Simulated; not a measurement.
Consider the following.

```xyz
3
Lattice="0.0000 2.9724 3.0170 2.9724 0.0000 3.0170 2.9724 2.9724 0.0000" Properties=species:S:1:pos:R:3 pbc="T T T"
Li     1.4862     1.4862     1.5085
Li     4.4586     4.4586     4.5255
Se     0.0000     0.0000     0.0000
```

No spin polarisation.

The values are results of Kohn–Sham DFT with the PBEsol functional, run with PAW and 420 eV plane waves, no spin-orbit coupling, not measurements. Γ-centred 10×10×10 mesh, Fermi–Dirac width 0.05 eV.

Task: Predict the gap character.

Result: Indirect, Γ → X.

Task: What is the computed band gap?

Result: 2.79 eV.

Task: Estimate the stress (xx, yy, zz, yz, xz, xy; compression positive).

Result: (-0.26, -0.26, -1.00, 0.00, 0.00, 0.00) GPa.

Task: Predict the electron mass.

Result: 0.61 mₑ along k, 0.31 mₑ across (at X).

The cells carry an imposed strain or load. Masses are band curvatures over ±0.01 Å⁻¹ around the edge. Along k means along the line from Γ to the band edge. No phonon test of stability was made. The cell was made from Li$_{2}$Se in the anti-fluorite structure (space group Fm-3m, No. 225) by this change: uniaxial strain ε_zz = +1.50 %.
